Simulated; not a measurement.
Base system: MoSi2 (space group I4/mmm, No. 139; a = 3.2022 Å, c = 7.8195 Å). Axes: x, y, z lie along a, b, c of the conventional cell.

All numbers come from r2SCAN (plane waves to 500 eV, PAW, without spin-orbit coupling), earlier PAW set.

Strains are applied to the cell and any free atomic positions relax; under biaxial strain the out-of-plane vector relaxes too; under stress the whole cell relaxes.

One change was made to it. Results:

The shortest interatomic distance drops by 0.0023 Å (2.576 Å → 2.573 Å); the energy stays essentially unchanged; the band gap remains zero.

Q: Name the change that was made.
A. uniaxial strain ε_yy = −1.24 %
B. biaxial strain +2.18 %, plane normal [001], relaxed out of plane
C. uniaxial stress, 0.5 GPa compression along z
D. isotropic strain −5.83 %

A: C, uniaxial stress, 0.5 GPa compression along z. For comparison, the energy relative to the base in the other runs: uniaxial strain ε_yy = −1.24 % gives +2.7 meV/atom; biaxial strain +2.18 %, plane normal [001], relaxed out of plane gives +19 meV/atom; isotropic strain −5.83 % gives +0.344 eV/atom.

The mesh was chosen for an insulator and is coarse for the gapless case. Without a gap, meshes like the base's 14×14×14 leave anisotropic stresses uncertain by several tenths of a GPa, and small strain energies with them. Beyond what the load breaks, stability against distortions was not tested. The final runs are not spin-polarised.

The program is a quantum-chemistry and plane-wave code.
